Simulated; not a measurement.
# rock-salt TiN (0 0 1) on silicon (0 0 1), 2 H added to 5 surface sites at each interface (film strained to the substrate, started from cuts of the bulks and a machine-learned relaxation; slabs Si60 and N48Ti48H4, which can lie off the formulas)

A periodic stack without vacuum, rock-salt TiN (0 0 1) on silicon (0 0 1), 2 H added to 5 surface sites at each interface (film strained to the substrate, started from cuts of the bulks and a machine-learned relaxation; slabs Si60 and N48Ti48H4, which can lie off the formulas): substrate slab Si60, film N48Ti48H4, surface cells [[-3, -1], [-1, -2]] and [[0, -2], [4, 2]], film strained by +1.8 and +1.8 %, outermost planes Si/Si and NTi/NTi as cut, which need not be the usual terminations and can put a slab off its formula.

The start was prepared with a machine-learned potential, and the result is one local minimum, with the in-plane cell held and forces under 0.04 eV/Å; the film can end far from its bulk form.

Computed with PBE (plane waves to 420 eV, PAW). Spin–orbit coupling is left out; the runs are not spin-polarised; PBE gaps are too small against experiment. Its k-point mesh 3×3×1, Fermi–Dirac width 0.05 eV.

The interface area is 74.8 Å² and the period is 30.70 Å. The heights between the nearest atoms of the two slabs at the two interfaces is 0.27 and 0.79 Å, measured from the added H (counted with the film) to Si, so the TiN itself lies farther from the silicon. The Si–Ti contacts across the interfaces within 1.22 times the sum of covalent radii is 9, mean 2.89 Å and the H–Si contacts across the interfaces within 1.22 times the sum of covalent radii comes out as 4, mean 1.54 Å. The N–Si contacts across the interfaces within 1.22 times the sum of covalent radii comes out as 1, mean 1.85 Å. The two interfaces differ after relaxation and the silicon slab is thin, so the single pair of barriers describes this stack as a whole, not either interface alone. The hole barrier (PBE) is 0.04 eV. The electron barrier (PBE) comes out as 0.57 eV.

```
Ti12HN12Si15
1.0
    8.64882     0.00002     0.03465
    0.00041     8.64787    -0.13111
   -1.60661     0.40318    30.69351
Si N Ti H
60 48 48 4
Direct
  0.78309   0.57774   0.06381
  0.38903   0.75688   0.06992
  0.58812   0.17499   0.06611
  0.17799   0.39972   0.07118
  0.97032   0.98511   0.06322
  0.53777   0.59588   0.02342
  0.14574   0.80006   0.03470
  0.40719   0.35393   0.03599
  0.01435   0.55319   0.02356
  0.80186   0.16106   0.02065
  0.90178   0.27600   0.15695
  0.50692   0.47385   0.15731
  0.69554   0.88097   0.15702
  0.29783   0.07794   0.15374
  0.08774   0.68751   0.15630
  0.70352   0.37774   0.11109
  0.29211   0.58048   0.11914
  0.49191   0.97256   0.10988
  0.08853   0.18190   0.10948
  0.87630   0.78462   0.10943
  0.81521   0.57914   0.24605
  0.41211   0.77824   0.24404
  0.61202   0.17838   0.24606
  0.21388   0.38048   0.24445
  0.01285   0.98300   0.24582
  0.60897   0.67766   0.20116
  0.20230   0.88356   0.20035
  0.40739   0.27522   0.20027
  0.00476   0.48180   0.20050
  0.80473   0.07988   0.20150
  0.92921   0.28020   0.33593
  0.53058   0.47953   0.33417
  0.72554   0.88057   0.33404
  0.32628   0.07799   0.33441
  0.13046   0.68409   0.33309
  0.72249   0.37921   0.29031
  0.32259   0.57951   0.28924
  0.51792   0.97710   0.28948
  0.12019   0.18305   0.29020
  0.92096   0.78209   0.28980
  0.84349   0.58739   0.42112
  0.43720   0.77993   0.42383
  0.64630   0.17587   0.42588
  0.25231   0.38441   0.41887
  0.03484   0.97209   0.42700
  0.63170   0.68311   0.37859
  0.22959   0.88173   0.38011
  0.44366   0.27450   0.37777
  0.03959   0.48816   0.37750
  0.83484   0.07594   0.38017
  0.98925   0.34589   0.50754
  0.59365   0.53291   0.50715
  0.70893   0.78634   0.51717
  0.34957   0.10409   0.50188
  0.12607   0.59108   0.50882
  0.76001   0.38720   0.46494
  0.35268   0.57545   0.46797
  0.55446   0.96940   0.47113
  0.13830   0.19680   0.46125
  0.94493   0.76676   0.47453
  0.22414   0.55000   0.66016
  0.72381   0.54965   0.65855
  0.47549   0.79970   0.65958
  0.97497   0.79972   0.65855
  0.22568   0.05072   0.66080
  0.72618   0.04954   0.65944
  0.47435   0.30013   0.66005
  0.97584   0.30010   0.66016
  0.45662   0.55189   0.59233
  0.95576   0.55042   0.59278
  0.71429   0.81023   0.57690
  0.21622   0.80285   0.59265
  0.46818   0.04823   0.59369
  0.96608   0.04861   0.59100
  0.71256   0.29559   0.59125
  0.21530   0.29867   0.59219
  0.24828   0.55066   0.79726
  0.74829   0.55069   0.79716
  0.49863   0.80088   0.79694
  0.99766   0.80080   0.79678
  0.24843   0.05146   0.79689
  0.74852   0.05090   0.79710
  0.49854   0.30132   0.79713
  0.99859   0.30092   0.79736
  0.48595   0.55039   0.72911
  0.98665   0.55041   0.72909
  0.73695   0.80001   0.72871
  0.23671   0.80048   0.72976
  0.48730   0.05068   0.73010
  0.98707   0.05064   0.72967
  0.73667   0.30059   0.72968
  0.23702   0.30074   0.72993
  0.27140   0.55242   0.93497
  0.77111   0.55309   0.93456
  0.52184   0.80580   0.93442
  0.01613   0.80291   0.93299
  0.27269   0.05375   0.93445
  0.77156   0.04637   0.93605
  0.52406   0.30087   0.93437
  0.02421   0.30018   0.93474
  0.51042   0.55254   0.86687
  0.00999   0.55084   0.86673
  0.76019   0.80198   0.86625
  0.25926   0.80146   0.86653
  0.51049   0.05125   0.86679
  0.01008   0.05207   0.86659
  0.76068   0.30113   0.86738
  0.26092   0.30201   0.86660
  0.47957   0.55128   0.66057
  0.96915   0.54914   0.65980
  0.72784   0.79551   0.66205
  0.22367   0.79498   0.66135
  0.47925   0.04899   0.66182
  0.97382   0.05014   0.66124
  0.73054   0.30323   0.66110
  0.22056   0.30524   0.66162
  0.21759   0.55010   0.59288
  0.70999   0.53055   0.59091
  0.45439   0.80396   0.59545
  0.97711   0.80254   0.59351
  0.21737   0.05126   0.59584
  0.71439   0.05813   0.59512
  0.45582   0.29388   0.59487
  0.97159   0.29290   0.59229
  0.50125   0.55288   0.79755
  0.99478   0.55119   0.79743
  0.74876   0.80234   0.79717
  0.24784   0.80203   0.79835
  0.49899   0.04965   0.79804
  0.99839   0.05076   0.79809
  0.74805   0.29905   0.79815
  0.24992   0.30009   0.79837
  0.23643   0.54940   0.72888
  0.73518   0.54945   0.72845
  0.48499   0.80164   0.72808
  0.98836   0.80221   0.72792
  0.23811   0.05201   0.72860
  0.73590   0.05169   0.72812
  0.48359   0.29938   0.72857
  0.98999   0.29920   0.72894
  0.52452   0.56183   0.93541
  0.01832   0.54528   0.93521
  0.77459   0.80568   0.93031
  0.26495   0.80437   0.93238
  0.51836   0.04773   0.93060
  0.02345   0.05518   0.93057
  0.76998   0.29505   0.93483
  0.27816   0.30125   0.93239
  0.26040   0.55231   0.86625
  0.75969   0.54538   0.86618
  0.50448   0.79455   0.86549
  0.01383   0.79260   0.86537
  0.25905   0.05178   0.86527
  0.76088   0.05726   0.86555
  0.51354   0.30960   0.86603
  0.00853   0.30853   0.86592
  0.26553   0.99945   0.53326
  0.42407   0.24283   0.52604
  0.20553   0.86685   0.99241
  0.33748   0.27303   0.99491
```
